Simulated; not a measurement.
A self-consistent single point of YbBi₂ (Cmcm, 6 atoms in the cell) with the unnamed code.

Method: PBEsol, harder PAW files (source: dft) made with PBE (plane waves; the unnamed code).

The change in words: lattice scaled by 0.985. Reference geometry:
```
CELL_PARAMETERS angstrom
      2.37430    -8.53759     0.00000
      2.37430     8.53759     0.00000
      0.00000     0.00000     4.59637
ATOMIC_POSITIONS crystal
  Yb 0.59822 0.40178 0.75000
  Yb 0.40178 0.59822 0.25000
  Bi 0.93437 0.06563 0.75000
  Bi 0.06563 0.93437 0.25000
  Bi 0.24102 0.75898 0.75000
  Bi 0.75898 0.24102 0.25000
```

Reference input (self-consistent single point, DFT, PBEsol, plane waves, harder PAW files (source: dft) made with PBE): basis.ecutwfc = 820 eV; kpoints.mp_grid.grid = 5 5 5; hamiltonian.xc = pbesol; hamiltonian.pseudopotentials = {kind: paw, source: dft}; scf.occupations.method = cold; scf.occupations.width = 0.1 eV. This run's input differs from it in these lines:

```diff
@@ -3,5 +3,5 @@
   lattice:
-    - [2.374300, -8.537595, 0.000000]
-    - [2.374300, 8.537595, 0.000000]
-    - [0.000000, 0.000000, 4.596370]
+    - [2.338686, -8.409531, 0.000000]
+    - [2.338686, 8.409531, 0.000000]
+    - [0.000000, 0.000000, 4.527424]
   atoms:
```

Output, abridged:

```
SCF iter   1: F=—  HF=-91054.069166 eV  |F-HF|=—  |Δ(HF+E_count)|=         —  Δρ=3.29e-2  dr2=1.90e0  ethr=3.10e-3  ⟨swp⟩=5.6  Hψ=7654  notcnv=0
all-band conjugate gradients solve this SCF's bands
preconditioner: auto → Resta (q_TF=auto, 2.621 Å⁻¹)
SCF iter   2: F=—  HF=-91053.720485 eV  |F-HF|=—  |Δ(HF+E_count)|=   3.49e-1  S|Δr|=    0.00e0  Δρ=1.26e-2  dr2=2.65e-1  ethr=1.35e-3  ⟨swp⟩=2.9  Hψ=3251  notcnv=0  defer=197
   [... lines left out ...]
SCF iter  20: F=—  HF=-91053.687548 eV  |F-HF|=—  |Δ(HF+E_count)|=   1.02e-7  S|Δr|=    0.00e0  Δρ=1.94e-5  dr2=3.39e-7  ethr=9.11e-10  ⟨swp⟩=1.1  Hψ=2081  notcnv=0  defer=195
SCF iter  21: F=—  HF=-91053.687548 eV  |F-HF|=—  |Δ(HF+E_count)|=   5.31e-9  S|Δr|=    0.00e0  Δρ=1.49e-5  dr2=1.27e-7  ethr=2.42e-10  ⟨swp⟩=1.9  Hψ=2192  notcnv=0  defer=195
SCF iter  22: F=-91053.687548 eV  HF=-91053.687548 eV  |F-HF|=5.98e-8  |Δ(HF+E_count)|=   1.23e-8  S|Δr|=    0.00e0  Δρ=7.87e-6  dr2=3.66e-8  ethr=7.14e-11  ⟨swp⟩=10.5  Hψ=9149  notcnv=0
SCF 1 converged in 22 iterations: F = -91053.687548 eV  dr2 = 3.66e-8
Stability not checked (fill_not_monotonic)
Free energy (F): -91053.687548 eV
Internal energy: -91053.976606 eV  (E = F + TS)
E sigma→0 (E₀):  -91053.783901 eV
Entropy (-TS):   0.289058 eV (48.176 meV/atom)
Fermi energy:    13.448443 eV
--- Forces (eV/Å), atoms counted from 1 ---
  atom   1  Yb     0.00000000    -0.05582846     0.00000000
  atom   2  Yb     0.00000000     0.05582846     0.00000000
  atom   3  Bi     0.00000000     0.24564126     0.00000000
  atom   4  Bi     0.00000000    -0.24564126     0.00000000
  atom   5  Bi     0.00000000    -0.15570225     0.00000000
  atom   6  Bi     0.00000000     0.15570225     0.00000000
--- Stress (GPa, compression-positive) ---
       -1.902525       0.000000       0.000000
        0.000000      -1.975914       0.000000
        0.000000       0.000000      -0.468571
  P = ⅓ Tr σ = -1.4490 GPa (-14.490 kbar)
  The stress holds the Pulay correction. Without it, at fixed plane waves, as pw.x and ABINIT print it: P = -1.4500 GPa
```

The run converged in 22 iterations. Against the reference run the free energy drops by 20.6 meV/atom, the pressure goes from -3.26 to -1.45 GPa and the largest force goes from 0.126 to 0.246 eV/Å.

The starting cell comes from a database of computed structures (which also holds hypothetical and non-ambient phases and stackings), without a prior relaxation at this level. For this run, on top of that: lattice scaled by 0.985. Spin polarisation is off. The unnamed code's pressure includes its estimate of the finite-basis (Pulay) stress.

Cost on one core of a shared machine: roughly 50 s.

Keys are those of the unnamed code.
